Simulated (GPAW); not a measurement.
# Parameter sweep on a (110) slab of Sr (cut from a parent of space group no. 225; 8 atoms in the cell)

```xyz
8
Lattice="6.1831 0.0000 0.0000 0.0000 8.7442 0.0000 0.0000 0.0000 16.4352" Properties=species:S:1:pos:R:3 pbc="T T T"
Sr     0.0000     5.4651     7.1451
Sr     3.0915     3.2791     5.0000
Sr     3.0915     7.6512     5.0000
Sr     0.0000     1.0930     7.1451
Sr     0.0000     1.0930    11.4352
Sr     3.0915     7.6512     9.2901
Sr     3.0915     3.2791     9.2901
Sr     0.0000     5.4651    11.4352
```

Base run A: PBE, GPAW PAW datasets PBE (gpaw-data 1.0.1) run with GPAW, self-consistent single point.

Its settings: mode = pw; ecut = 550 eV; xc = PBE; kpts = 4 3 1; mesh shift (steps) = 0 0 0; occupations.name = fermi-dirac; occupations.width = 0.1 eV; nbands = -12; symmetry.symmorphic = false; symmetry.tolerance = 0.0005; maxiter = 120.

The starting cell comes from a database of computed structures (which also holds hypothetical and non-ambient phases and stackings), without a prior relaxation at this level. The slab is cut from that crystal, and its faces are unrelaxed. Its lattice was rescaled in the plane by a random factor within 2.5 % of one.

ΔF is the free energy per atom less that of run A. A dash stands where there is no value to compare (another energy zero or no entropy term, no result, no spin, no clean gap, or a mesh too coarse for one). 

| run | nbands | ΔF (meV/atom) | largest force (eV/Å) | ending |
|---|---|---|---|---|
| A | -12 | 0.00 | 0.104 | converged |
| B | 40 | 34.7 | 0.116 | converged |
| C | -1 | – | – | not converged |
| D | -2 | – | – | not converged |
| E | -4 | 0.30 | 0.105 | converged |
| F | -8 | 0.01 | 0.104 | converged |
| G | -16 | 0.00 | 0.107 | converged |
| H | -32 | 0.00 | 0.108 | converged |
| I | -64 | 0.00 | 0.106 | converged |

Run F against A: The free energy is nearly the same (within 1 meV/atom) and the largest force stays at 0.104 eV/Å.

Run B against A: The free energy goes up by 34.7 meV/atom and the largest force goes from 0.104 to 0.116 eV/Å. A negative nbands counts empty bands added to the occupied ones, while 40 is the total, which just holds the valence electrons. Run B thus has no empty bands for the smearing to fill, and its energy is an artefact in this metal.
